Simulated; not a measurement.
Consider Pt in the fcc (Cu type) structure (space group Fm-3m, No. 225; a = 3.940 Å).

Structures relaxed with r2SCAN (plane waves to 500 eV, PAW, without spin-orbit coupling).

Base:

Simulated powder pattern, Cu Kα1, λ = 1.54056 Å (kinematic, ideal powder, no thermal factors, no anomalous dispersion; the 8 strongest lines at most, above 2 %, up to 2θ = 90°):

| 2θ (°) | I/Imax (%) | hkl |
|---|---|---|
| 39.58 | 100 | (111) |
| 46.03 | 49 | (200) |
| 67.14 | 33 | (220) |
| 80.84 | 40 | (311) |
| 85.25 | 12 | (222) |

One thing is altered: Ir replaces 33.3 % of the Pt, ordered in a cell of 3 atoms (starting symmetry Immm) and fully relaxed.

Starting cell:

```
IrPt2
1.0
    0.00000    -1.95442    -1.95442
   -3.90884     0.00000     0.00000
    1.95442     3.90884    -1.95442
Ir Pt
1 2
Cartesian
  0.00000   0.00000   0.00000
  0.00000   1.95442  -1.95442
 -1.95442   0.00000  -1.95442
```

### Question
Where do the lines fall after the change?

### Answer

Simulated powder pattern, Cu Kα1, λ = 1.54056 Å (kinematic, ideal powder, no thermal factors, no anomalous dispersion; the 8 strongest lines at most, above 2 %, up to 2θ = 90°):

| 2θ (°) | I/Imax (%) | hkl |
|---|---|---|
| 39.82 | 100 | (110) |
| 40.04 | 98 | (013) |
| 46.32 | 65 | (103) |
| 46.68 | 32 | (020) |
| 67.87 | 43 | (123) |
| 81.27 | 27 | (213) |
| 81.69 | 26 | (116) |
| 81.94 | 13 | (130) |

The indices refer to each structure's own conventional cell; one index is shown for lines that coincide. The space group is now Immm (No. 71).

These are small ordered cells, not random alloys; other orderings at the same x differ. No phonon test of stability was made. The final runs are not spin-polarised. An odd electron count without spin: IrPt2. IrPt2 has a high density of states at the Fermi level and may be magnetic at this level.

The program is a code for electronic structure.
